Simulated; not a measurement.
A stack in vacuum: CdI2 (1×1) on Bi2Se3 (1×1), started at parallel, no shift (CdI2 octahedral (1T); facing I atop Se, which symmetry holds and which is mostly a maximum against sliding; layers strained to one cell).

Methods: PBE+D3(BJ) (plane waves to 420 eV, PAW); PBE+D3(BJ) with spin-orbit coupling (plane waves to 420 eV, PAW); HSE06 (plane waves to 420 eV, PAW). Geometries and values that name no level are of the first. Values not marked SOC have no spin–orbit coupling. Its k-point mesh 9×9×1, Fermi–Dirac width 0.01 eV. HSE06 ran on meshes of its own (6×6×1); its edges and gaps are taken over the mesh and over extra points off it, mostly where PBE has its edges. A dipole correction is on.

Predict its spacing, binding, gap and band alignment.


- gap between facing atomic planes: 3.81 Å
- step of the vacuum level across the stack (top less bottom): -0.09 eV
- in-plane strain of CdI2 against the same sheet relaxed alone: -2.8 %
- interaction energy of the frozen layers: -11.7 meV/Å²
- interaction energy without the D3 term at this geometry: +1.3 meV/Å²
- PBE gap over the mesh and listed points off it: 0.92 eV, indirect (lowest direct gap 1.13 eV)
- valence and conduction edges under the vacuum level of the lower face: 5.93 and 5.00 eV
- HSE06 gap at the same geometry: 1.45 eV
- PBE+SOC gap at the same geometry: 0.38 eV
- valence and conduction offsets, upper less lower, from the shift of the potential inside the sheets: -0.18 and +1.15 eV
- pair of offsets from the separate layers' vacuum levels: -0.08 and +1.25 eV
- alignment: type I (straddling)
